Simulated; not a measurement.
Unnamed-code run on CsCl (cubic CsCl type, Pm-3m, lowered to P4mm at the start by moving one atom; 2 atoms in the cell): relaxation of the atoms.

Computed with PBE (plane waves, PAW; the unnamed code).

The change in words: one atom moved by 0.15 angstrom; relax: default → atoms; relax.f_tol: default → 0.002 eV/Å. Reference geometry:
```xyz
2
Lattice="4.1406 0.0000 0.0000 0.0000 4.1406 0.0000 0.0000 0.0000 4.1406" Properties=species:S:1:pos:R:3 pbc="T T T"
Cs     0.0000     0.0000     0.0000
Cl     2.0703     2.0703     2.0703
```

Reference input (self-consistent single point, DFT, PBE, plane waves, default PAW files): basis.ecutwfc = 420 eV; kpoints.mp_grid.grid = 6 6 6; hamiltonian.xc = pbe; hamiltonian.pseudopotentials = {kind: paw} (the program's default PAW files); scf.occupations.method = fermi_dirac; scf.occupations.width = 0.02 eV. This run's input differs from it in these lines:

```diff
@@ -7,3 +7,3 @@
   atoms:
-    - { symbol: Cs, position_ang: [0.000000, 0.000000, 0.000000] }
+    - { symbol: Cs, position_ang: [0.000000, 0.000000, 0.150002] }
     - { symbol: Cl, position_ang: [2.070300, 2.070300, 2.070300] }
@@ -22,2 +22,4 @@
     width: 0.02
+relax:
+  f_tol: 0.002
 output:
```

Log, with long lists cut:

```
   [... SCF lines of the steps left out ...]
relax step   1: F+E_penalty+E_count = -6754.11743678 eV  Δ(F+E_penalty+E_count) = +0.000e0 eV  max|allowed force component| = 1.181e-1 eV/Å  Δτ_max = 0.0000 Å  (6 SCF iters, dr2 threshold 1.00e-7 eV, accepted)
relax step   2: F+E_penalty+E_count = -6754.12248029 eV  Δ(F+E_penalty+E_count) = -5.044e-3 eV  max|allowed force component| = 7.691e-2 eV/Å  Δτ_max = 0.0259 Å  (4 SCF iters, dr2 threshold 8.72e-7 eV, accepted)
relax step   3: F+E_penalty+E_count = -6754.12624078 eV  Δ(F+E_penalty+E_count) = -3.760e-3 eV  max|allowed force component| = 4.328e-3 eV/Å  Δτ_max = 0.0463 Å  (5 SCF iters, dr2 threshold 3.70e-7 eV, accepted)
relax step   4: F+E_penalty+E_count = -6754.12625317 eV  Δ(F+E_penalty+E_count) = -1.239e-5 eV  max|allowed force component| = 4.134e-5 eV/Å  Δτ_max = 0.0028 Å  (4 SCF iters, accepted)
the relaxation is at rest under the 8 symmetry operations that the run kept from its start: a minimum is not shown …
Stability not checked: this state was not tested for a lower state beside it, because too few of the mixer's solves of this state at the end of the SCF gave a …
Free energy (F): -6754.126253 eV
Internal energy: -6754.126253 eV  (E = F + TS)
E sigma→0 (E₀):  -6754.126253 eV
Fermi energy:    5.526502 eV
--- Forces (eV/Å), atoms counted from 1 ---
  atom   1  Cs     0.00000000     0.00000000    -0.00004306
  atom   2  Cl     0.00000000     0.00000000     0.00003963
   [... lines left out ...]
  The stress holds the Pulay correction. Without it, at fixed plane waves, as pw.x and ABINIT print it: P = 0.7625 GPa
--- Relaxed structure (4 steps of the walk, 4 accepted, 0 SCFs on fresh bases) ---
  F+E_penalty+E_count = -6754.12625317 eV   max|allowed force component| = 4.134e-5 eV/Å
  atoms:
    - { symbol: Cs, position: [1.090155607196441e-36, 0.0, 0.018121259726950664] }
    - { symbol: Cl, position: [0.5, 0.5, 0.5181058571160189] }
```

The run converged. The atoms went back to the cubic CsCl arrangement, shifted as a whole along z.

Summary of the result:
```
Quantity                                                 Result
------------------------------------------------  -------------
Free energy E − TS (on the zero of these files)   -6754.1263 eV
Top of the valence band (on the code's own zero)        2.90 eV
Gap on the k-point mesh                                 5.21 eV
Pressure                                               0.76 GPa
Relaxation steps                                              4
```

The starting cell has typed, rounded lattice constants, without a prior relaxation at this level. Its lattice was rescaled by up to half a per cent. For this run, on top of that: one atom moved by 0.15 angstrom. The relaxation keeps the symmetry of its start, so its end need not be a minimum. The unnamed code's pressure includes its estimate of the finite-basis (Pulay) stress.

Keys are those of the unnamed code.
